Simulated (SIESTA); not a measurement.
## SIESTA on Li2Co3O6 (C2/m, 11 atoms in the cell)

No slip was planted in this input, yet its SCF did not converge at the first settings. Method: DFT, LDA PW92, numerical atomic orbitals DZP, PseudoDojo LDA standard norm-conserving potentials (rewritten from UPF to PSML).

The input file:

```
# files in the folder: Li.psml Co.psml O.psml (PseudoDojo LDA standard)
SystemName  Li2(CoO2)3
SystemLabel li2(coo2)3

NumberOfAtoms                11
NumberOfSpecies              3
%block ChemicalSpeciesLabel
  1 3 Li
  2 27 Co
  3 8 O
%endblock ChemicalSpeciesLabel
LatticeConstant              1.0 Ang
%block LatticeVectors
     2.454827000   -4.244977000    0.000000000
     2.454827000    4.244977000    0.000000000
    -1.641300000    0.000000000    4.801773000
%endblock LatticeVectors
AtomicCoordinatesFormat      Ang
%block AtomicCoordinatesAndAtomicSpecies
     2.454827000   -1.409077665    0.000000000  1
     2.454827000    1.409077665    0.000000000  1
     1.634177000    0.000000000    2.400886500  2
     1.634177000   -2.845153384    2.400886500  2
     1.634177000    2.845153384    2.400886500  2
     3.243524640   -0.000000000    1.395683340  3
     0.024829360    0.000000000    3.406089660  3
     2.439577853   -1.444226075    3.388899312  3
     0.828776147    1.444226075    1.412873688  3
     0.828776147   -1.444226075    1.412873688  3
     2.439577853    1.444226075    3.388899312  3
%endblock AtomicCoordinatesAndAtomicSpecies

XC.functional                LDA
XC.authors                   PW92
PAO.BasisSize                DZP
PAO.EnergyShift              0.01 Ry
PAO.Polarization.NonPerturbative true
MeshCutoff                   350 Ry
%block kgrid.MonkhorstPack
    4   0   0  0.0
    0   4   0  0.0
    0   0   4  0.0
%endblock kgrid.MonkhorstPack
OccupationFunction           FD
ElectronicTemperature        1160.45 K
Spin                         polarized
%block DM.InitSpin
  1 +0.00
  2 +0.00
  3 +3.00
  4 +3.00
  5 +3.00
  6 +0.00
  7 +0.00
  8 +0.00
  9 +0.00
  10 +0.00
  11 +0.00
%endblock DM.InitSpin

MaxSCFIterations             150
SCF.Mixer.Method             Broyden
SCF.Mixer.Weight             0.1
SCF.Mixer.History            6
SCF.DM.Tolerance             1.0E-05
Diag.ParallelOverK           true
WriteForces                  true
Charge.Mulliken              end
```

The program printed (abridged):

```
        iscf     Eharris(eV)        E_KS(eV)     FreeEng(eV)     dDmax    Ef(eV) dHmax(eV)
   scf:    1   -15294.960860   -15476.977873   -15477.357314  0.721229 -2.102197 34.575924
     spin moment: {S} , |S| = {        0.0        0.0   10.26439 }    10.26439
   scf:    2   -15562.129455   -15524.445278   -15524.853346  0.136432 -4.135434 23.611230
     spin moment: {S} , |S| = {        0.0        0.0    9.08306 }     9.08306
   scf:    3   -15468.853688   -15535.730780   -15536.003589  0.481655 -6.763363 25.903981
     spin moment: {S} , |S| = {        0.0        0.0    2.28750 }     2.28750
   scf:    4   -15560.901272   -15551.183523   -15551.533430  0.092108 -6.337034 10.864390
   [... lines left out ...]
   scf:  147   -15556.000141   -15556.000155   -15556.238494  0.000039 -6.638729  0.001339
     spin moment: {S} , |S| = {        0.0        0.0    0.27919 }     0.27919
   scf:  148   -15556.000127   -15556.000141   -15556.238494  0.000039 -6.638743  0.001303
     spin moment: {S} , |S| = {        0.0        0.0    0.27868 }     0.27868
   scf:  149   -15556.000113   -15556.000127   -15556.238495  0.000039 -6.638756  0.001325
     spin moment: {S} , |S| = {        0.0        0.0    0.27816 }     0.27816
   scf:  150   -15556.000099   -15556.000113   -15556.238495  0.000038 -6.638770  0.001290
     spin moment: {S} , |S| = {        0.0        0.0    0.27765 }     0.27765
SCF_NOT_CONV: SCF did not converge in maximum number of steps (required).
SCF_NOT_CONV: SCF did not converge in maximum number of steps (required).
Geom step, scf iteration, dDmax, dHmax:    0   150      0.000038     0.000095
Geom step, scf iteration, dDmax, dHmax:    0   150      0.000038     0.000095

ABNORMAL_TERMINATION
ABNORMAL_TERMINATION
Stopping Program from Node:    0
Stopping Program from Node:    0
```

Q: Which changes of the SCF settings fix it?

A: This is not unique; one that works is SCF.Mixer.Weight: 0.1 → 0.01. MaxSCFIterations was raised from 150 to 300 as well, but the run converged in 99 iterations, so the higher limit wasn't needed. In the failed run the small net moment was still falling slowly, and a smaller weight also makes each step smaller, so the moment of the converged run may not be fully settled.

```csv
change,ending,iterations,energy (eV/atom),net moment (μB/atom)
MaxSCFIterations: 150 → 300; SCF.Mixer.Weight: 0.1 → 0.05,not converged,300,–,–
MaxSCFIterations: 150 → 300; SCF.Mixer.Weight: 0.1 → 0.01,converged,99,-1414.2035,0.02
```

The starting cell comes from a database of computed structures (which also holds hypothetical and non-ambient phases and stackings), without a prior relaxation at this level. Its lattice was rescaled by a random factor within 2.5 % of one.
